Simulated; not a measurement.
TiS2: Ti on a S site (antisite), symmetric start

Take a 12-atom supercell of TiS₂ in the CdI2 type structure (space group P-3m1, No. 164; a = 3.3605 Å, c = 5.5229 Å; layered, stacked along the Cartesian z axis) at its relaxed geometry as the base.

Now apply this change: a neutral Ti on a S site (antisite), symmetric start, atoms relaxed at fixed cell.

Calculations: PBE-D3(BJ), scalar-relativistic without spin-orbit coupling, earlier PAW set. Settings: 9×9×9 k-points, 0.05 eV Fermi–Dirac smearing.

```yaml
pressure: -2.5 GPa (base 0.0 GPa)
energy_gained_by_relaxation: 3.94 eV
shift_of_the_substituted_atom_off_its_lattice_site: 1.48 Å
```

Final structure:

```
Ti5S7
1.0
    6.72099     0.00000     0.00000
   -3.36050     5.82055     0.00000
    3.36050     5.82055     5.52286
Ti S
5 7
Direct
  0.01827   0.01358   0.97704
  0.01827   0.52765   0.97704
  0.51760   0.01760   0.98240
  0.53234   0.52765   0.97704
  0.66294   0.82961   0.50372
  0.92599   0.59231   0.24137
  0.42495   0.09127   0.24137
  0.42495   0.59231   0.24137
  0.62193   0.45071   0.71368
  0.62193   0.95755   0.71368
  0.11509   0.45071   0.71368
  0.11574   0.94907   0.71760
```

The cell is small, so the values are those of an ordered compound at a high defect concentration; dilute-limit values will differ. The defect started on the symmetric site and kept its symmetry, so it may sit on a saddle. All final runs are without spin polarisation. The defect cell is not spin-polarised.
